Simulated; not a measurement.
Ga vacancy + O vacancy (V_Ga+V_O) in metastable alpha Ga2O3 (start: the Ga site; O 1.95 Å away; 120-site cell, 2×2×2 Γ-centred sampling). All values below come from PBE, PAW (plane waves to 420 eV). Total energies of the localised charge states, counted from that of charge +1, and their image corrections (point charge with alignment); the host's valence-band maximum lies at 8.595 eV on the cells' energy zero and its gap is 2.40 eV.

| charge | moment (μB) | E − E(first) (eV) | correction (eV) |
|---|---|---|---|
| +1 | 2.0 | 0.000 | -0.237 |
| 0 | 1.0 | 8.546 | 0.000 |
| −1 | not spin-polarised | 17.248 | 0.413 |

Q: Derive the transition levels above the valence-band maximum and say which of them are thermodynamic.

A: A level is the Fermi energy at which two charges have equal formation energy: ε(q/q′) = [E(q′) + corr(q′) − E(q) − corr(q)] / (q − q′) − E_VBM.
ε(+1/0) = [(8.546 + 0.000) − (0.000 + -0.237)] / 1 − 8.595 = 0.19 eV
ε(0/−1) = [(17.248 + 0.413) − (8.546 + 0.000)] / 1 − 8.595 = 0.52 eV
Thermodynamic levels at least 0.1 eV inside the gap: (+1/0) at 0.19 eV; (0/−1) at 0.52 eV. They hold to tenths of an eV in this cell. Charges from +1 to −1 were run; one beyond them could lie lower near a band edge. The geometries come from one start. Flagged in the runs: a host whose relaxation on this sampling wasn't shown to rest.
